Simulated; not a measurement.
Start from Ta in the bcc (W type) structure (space group Im-3m, No. 229; relaxed with 0.1 eV smearing).

```
Ta
1.0
   -1.66023     1.66023     1.66023
    1.66023    -1.66023     1.66023
    1.66023     1.66023    -1.66023
Ta
1
Cartesian
  0.00000   0.00000   0.00000
```

Cartesian axes are those of the cell as printed.

Level of theory: PBE (PAW, scalar-relativistic without spin-orbit coupling).

Before the change:

The shortest interatomic distance comes out as 5.434 bohr.

It is then changed as follows: uniaxial strain ε_zz = +3.00 %, all other strain components held at zero; the atoms relax in the strained cell.

Question: What does the calculation give for the energy relative to the base and shortest interatomic distance after the change?

Answer: The energy increases by 13 meV/atom; the shortest interatomic distance grows by 0.055 bohr to 5.489 bohr.

Whether these cells are dynamically stable was not tested. The final runs are not spin-polarised.
